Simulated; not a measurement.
Response to strain in ZnO

Start from ZnO in the wurtzite structure (space group P6_3mc, No. 186).

```yaml
crystal:
  lattice:
    - [3.23524, 0.00000, 0.00000]
    - [-1.61762, 2.80180, 0.00000]
    - [0.00000, 0.00000, 5.21128]
  atoms:
    - { symbol: Zn, position: [0.66667, 0.33333, 0.00243] }
    - { symbol: Zn, position: [0.33333, 0.66667, 0.50243] }
    - { symbol: O, position: [0.66667, 0.33333, 0.62277] }
    - { symbol: O, position: [0.33333, 0.66667, 0.12277] }
```

Cartesian axes are those of the cell as printed.

Strains are applied to the cell and any free atomic positions relax, except under isotropic strain, where the atoms keep the fractional positions of the unstrained cell; under biaxial strain the out-of-plane vector relaxes too; under stress the whole cell relaxes.

Levels (PAW, earlier PAW set): r2SCAN (500 eV, scalar-relativistic without spin-orbit coupling); HSE06 (420 eV, no SOC).

Band gaps by level, all at the r2SCAN geometries described above:

```json
[
 {"case": "base", "r2SCAN": "1.23 eV", "HSE06": "2.52 eV"},
 {"case": "biaxial strain +4.48 %, plane normal [001], relaxed out of plane", "r2SCAN": "1.26 eV", "HSE06": "2.51 eV"},
 {"case": "isotropic strain −2.94 %", "r2SCAN": "1.36 eV", "HSE06": "2.71 eV"},
 {"case": "uniaxial strain ε_zz = +1.05 %", "r2SCAN": "1.21 eV", "HSE06": "2.49 eV"},
 {"case": "uniaxial strain ε_zz = +1.38 %", "r2SCAN": "1.20 eV", "HSE06": "2.47 eV"},
 {"case": "uniaxial stress, 3 GPa tension along x", "r2SCAN": "1.20 eV", "HSE06": "2.48 eV"}
]
```

HSE06 single points use the same geometries as r2SCAN. Beyond what the load breaks, stability against distortions was not tested.
